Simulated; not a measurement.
## Unnamed-code run on Nb6AlGe (Pm-3, 8 atoms in the cell): self-consistent single point

Computed with LDA (PW92), PAW files made with PBE (plane waves; the unnamed code).

Input as run:

Unnamed-code input:
```yaml
crystal:
  lattice:
    - [5.217681, 0.000000, 0.000000]
    - [0.000000, 5.217681, 0.000000]
    - [0.000000, 0.000000, 5.217681]
  atoms:
    - { symbol: Al, position: [0.500000, 0.500000, 0.500000] }
    - { symbol: Nb, position: [0.000000, 0.500000, 0.749950] }
    - { symbol: Nb, position: [0.000000, 0.500000, 0.250050] }
    - { symbol: Nb, position: [0.749950, 0.000000, 0.500000] }
    - { symbol: Nb, position: [0.250050, 0.000000, 0.500000] }
    - { symbol: Nb, position: [0.500000, 0.749950, 0.000000] }
    - { symbol: Nb, position: [0.500000, 0.250050, 0.000000] }
    - { symbol: Ge, position: [0.000000, 0.000000, 0.000000] }
kpoints:
  mp_grid: { grid: [5, 5, 5] }
hamiltonian:
  xc: lda
  pseudopotentials: { paw: { folder: ./paw }, kind: paw }
scf:
  occupations: { method: fermi_dirac, width: 0.1 }
output:
  forces: true
  eigenvalues: true
  stress: true
```

The program printed (abridged):

```
WARN basis.ecutwfc = 420 eV, the default
WARN dft: RAYON_NUM_THREADS=1 ignored (pool sized by the plan → 1); use --threads N
Pseudopotentials: kind: paw
Pseudopotential: Al, paw, valence charge 3
Pseudopotential: Nb, paw, valence charge 13
Pseudopotential: Ge, paw, valence charge 14
Crystal: 8 atoms, lattice volume = 142.047 Å³
Basis set: ecut = 420 eV, 2801 PW (Γ)
Bands: 57, of which v1, the nominal top of the filled ones, is band 48 counted from 1 (47 counted from 0)
Symmetry: 24 space group operations
Space group: Pm-3 (ITA 200), of the structure as read, at distance tolerance 5.2e-5 Å
k-points: 11 of 125
PAW frozen core: Al, regenerated for the run's functional, and the local potential with it
PAW frozen core: Nb, regenerated for the run's functional, and the local potential with it
PAW frozen core: Ge, regenerated for the run's functional, and the local potential with it
Initial density: superposition of atomic densities (chi_scale 0.1, normalization cell, long waves kept (reshape's long-wave potential 0.01 eV rms))
Initial wavefunctions: pseudopotential atomic-orbital guess
Eigensolver: davidson
Functional: x = slater, c = lda
SCF iter   1: F=—  HF=-31389.896907 eV  |F-HF|=—  |Δ(HF+E_count)|=         —  Δρ=7.42e-2  dr2=1.06e1  ethr=3.10e-3  ⟨swp⟩=6.2  Hψ=2490  notcnv=0
all-band conjugate gradients solve this SCF's bands
preconditioner: auto → Kerker (q_TF=auto, 2.551 Å⁻¹)
SCF iter   2: F=—  HF=-31387.283662 eV  |F-HF|=—  |Δ(HF+E_count)|=    2.61e0  Δρ=4.29e-2  dr2=3.41e0  ethr=3.10e-3  ⟨swp⟩=2.5  Hψ=1109  notcnv=0  defer=3
SCF iter   3: F=—  HF=-31386.220756 eV  |F-HF|=—  |Δ(HF+E_count)|=    1.06e0  Δρ=7.32e-3  dr2=1.22e-1  ethr=3.10e-3  ⟨swp⟩=3.1  Hψ=1025  notcnv=0  defer=3
SCF iter   4: F=—  HF=-31386.159536 eV  |F-HF|=—  |Δ(HF+E_count)|=   6.12e-2  Δρ=2.86e-3  dr2=1.58e-2  ethr=1.28e-4  ⟨swp⟩=2.2  Hψ=1088  notcnv=0
SCF iter   5: F=—  HF=-31386.154532 eV  |F-HF|=—  |Δ(HF+E_count)|=   5.00e-3  Δρ=6.91e-4  dr2=1.79e-3  ethr=1.66e-5  ⟨swp⟩=2.0  Hψ=863  notcnv=0
SCF iter   6: F=—  HF=-31386.154126 eV  |F-HF|=—  |Δ(HF+E_count)|=   4.06e-4  Δρ=1.33e-4  dr2=3.60e-5  ethr=1.88e-6  ⟨swp⟩=2.0  Hψ=839  notcnv=0
SCF iter   7: F=—  HF=-31386.154117 eV  |F-HF|=—  |Δ(HF+E_count)|=   8.62e-6  Δρ=2.55e-5  dr2=1.21e-6  ethr=3.79e-8  ⟨swp⟩=2.0  Hψ=844  notcnv=0
SCF iter   8: F=-31386.154117 eV  HF=-31386.154117 eV  |F-HF|=5.16e-8  |Δ(HF+E_count)|=   1.74e-7  Δρ=4.29e-6  dr2=3.68e-8  ethr=1.05e-10  ⟨swp⟩=7.6  Hψ=2460  notcnv=0
SCF 1 converged in 8 iterations: F = -31386.154117 eV  dr2 = 3.68e-8
SCF converged after 8 iterations
Free energy (F): -31386.154117 eV
Harris-Foulkes:  -31386.154117 eV  (|F-HF|=5.16e-8)
Internal energy: -31385.791709 eV  (E = F + TS)
E sigma→0 (E₀):  -31385.972913 eV
Entropy (-TS):   -0.362408 eV (-45.301 meV/atom)
Fermi energy:    15.617113 eV
--- Per-component energies (eV) ---
  E_band       = -595.168401
  E_kinetic    = 2352.521453
  E_local      = -6522.131285  (includes V_loc(G=0)·N_el)
  E_nonlocal   = 830.580912
  E_hartree    = 2533.642906
  E_xc         = -1095.170990
  E_vxc        = -1294.922652  (∫ρ·V_xc dr)
  E_paw        = -20224.639056  (= ΣΔE_a)
  E_vpaw       = -1028.503620  (= ΣTr[D̂ρ^β])
  E_aug_tail   = 0.000252  (compensation charges beyond the density's cutoff)
  E_ewald      = -9265.114106
  E_core_change = 4.518205  (= ΣΔE_core)
  E_smearing   = -0.362408  (= −TS)
  E_closure    = -0.000000  (closes the sum)
  Σ components = -31386.154117   (vs F -31386.154117, Δ=0.00e0)
--- Forces (eV/Å), atoms counted from 1 ---
  atom   1  Al     0.00000000    -0.00000000    -0.00000000
  atom   2  Nb    -0.00000000     0.00000000     0.00455951
  atom   3  Nb    -0.00000000     0.00000000    -0.00455951
  atom   4  Nb     0.00455951    -0.00000000     0.00000000
  atom   5  Nb    -0.00455951    -0.00000000     0.00000000
  atom   6  Nb     0.00000000     0.00455951     0.00000000
  atom   7  Nb     0.00000000    -0.00455951     0.00000000
  atom   8  Ge     0.00000000     0.00000000     0.00000000
  max |Σ_I F_I| component: 6.94e-18 eV/Å
--- Stress (GPa, compression-positive) ---
      -11.897356      -0.000000       0.000000
       -0.000000     -11.897356       0.000000
        0.000000       0.000000     -11.897356
  P = ⅓ Tr σ = -11.8974 GPa (-118.974 kbar)
  The stress holds the Pulay correction. Without it, at fixed plane waves, as pw.x and ABINIT print it: P = -11.9114 GPa
--- Band table (eV; the first three rows and the last of 11) ---
  k-point 0: bands = ["-38.8175", "-38.7317", "-38.7317", "-38.4774", "-38.4774", "-38.4774", "-15.8730", "-15.8730", "-15.7043", "-15.0789", "-15.0789", "-15.0789", "-14.6789", "-14.6789", "-14.6789", "-14.6458", "-14.6458", "-14.6458", "-14.5365", [...]
  k-point 1: bands = ["-38.8045", "-38.7379", "-38.7130", "-38.5045", "-38.4774", "-38.4774", "-15.8666", "-15.8134", "-15.6125", "-15.0778", "-15.0703", "-15.0328", "-14.7304", "-14.7055", "-14.6835", "-14.6684", "-14.6037", "-14.6010", "-14.5528", [...]
  k-point 2: bands = ["-38.7787", "-38.7548", "-38.6550", "-38.5739", "-38.4774", "-38.4774", "-15.8480", "-15.8208", "-15.1866", "-15.0772", "-15.0562", "-14.9235", "-14.7815", "-14.7677", "-14.7100", "-14.6457", "-14.5959", "-14.5953", "-14.5942", [...]
  k-point 10: bands = ["-38.6764", "-38.6594", "-38.6594", "-38.5796", "-38.5796", "-38.5709", "-15.2397", "-15.2397", "-15.2130", "-15.0167", "-14.9491", "-14.8630", "-14.8630", "-14.7654", "-14.7123", "-14.6765", "-14.6765", "-14.6236", [...]
```

The run converged in 8 iterations.

The starting cell comes from a database of computed structures (which also holds hypothetical and non-ambient phases and stackings), without a prior relaxation at this level. Its lattice was rescaled by a random factor within 2.5 % of one. Spin polarisation is off. With a pressure of about -12 GPa the cell is away from its equilibrium volume at this level. The unnamed code's pressure includes its estimate of the finite-basis (Pulay) stress.
